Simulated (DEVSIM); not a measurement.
System: Ti/Ta2O5/p-Si capacitor, at 400 K.

| layer (left to right) | material | thickness (nm) | Na (cm⁻³) |
|---|---|---|---|
| 1 | Ta2O5 | 2.60 | - |
| 2 | Si | 5200 | 1.2e16 |

Metal gate on the left, work function 4.33 eV. Fixed charge at the semiconductor interface 0 cm⁻² (in units of +e); no interface traps.

Constants are typed, rounded textbook-type inputs, not results; the design itself was drawn at random and stands for no fabricated device. Values at 300 K; Nc and Nv go as T^1.5, mobilities as T to minus their exponent, the gap by Varshni's rule with the affinity fixed.

```tsv
parameter	Ta2O5	Si
gap (eV)	4.4	1.124
affinity (eV)	3.3	4.05
permittivity	24	11.7
Nc (cm⁻³)	-	2.86e19
Nv (cm⁻³)	-	3.1e19
Varshni α (eV/K)	-	0.000473
Varshni β (K)	-	636
```

Model (solved in DEVSIM): 1D Poisson equation in equilibrium, Boltzmann statistics, complete ionisation; no quantum confinement or tunnelling. Metal contacts follow the ideal Schottky-Mott rule: no Fermi-level pinning, no interface dipoles.

The interface trap density was swept, all else fixed.

```json
[
 {"interface trap density (cm^-2 eV^-1)": "0", "minimum of the low-frequency capacitance (μF/cm²)": "0.0526", "threshold voltage (band bending 2φF) (V)": "0.00", "flat-band voltage (V)": "-0.53"},
 {"interface trap density (cm^-2 eV^-1)": "1e10", "minimum of the low-frequency capacitance (μF/cm²)": "0.0542", "threshold voltage (band bending 2φF) (V)": "0.00", "flat-band voltage (V)": "-0.53"},
 {"interface trap density (cm^-2 eV^-1)": "1e11", "minimum of the low-frequency capacitance (μF/cm²)": "0.0684", "threshold voltage (band bending 2φF) (V)": "0.00", "flat-band voltage (V)": "-0.53"},
 {"interface trap density (cm^-2 eV^-1)": "3e11", "minimum of the low-frequency capacitance (μF/cm²)": "0.0998", "threshold voltage (band bending 2φF) (V)": "0.00", "flat-band voltage (V)": "-0.53"},
 {"interface trap density (cm^-2 eV^-1)": "1e12", "minimum of the low-frequency capacitance (μF/cm²)": "0.208", "threshold voltage (band bending 2φF) (V)": "0.01", "flat-band voltage (V)": "-0.54"},
 {"interface trap density (cm^-2 eV^-1)": "2e12", "minimum of the low-frequency capacitance (μF/cm²)": "0.357", "threshold voltage (band bending 2φF) (V)": "0.01", "flat-band voltage (V)": "-0.54"}
]
```

From the first row to the last the minimum of the low-frequency capacitance goes from 0.0526 to 0.357. From the first row to the last the threshold voltage (band bending 2φF) goes from 0.00 to 0.01.
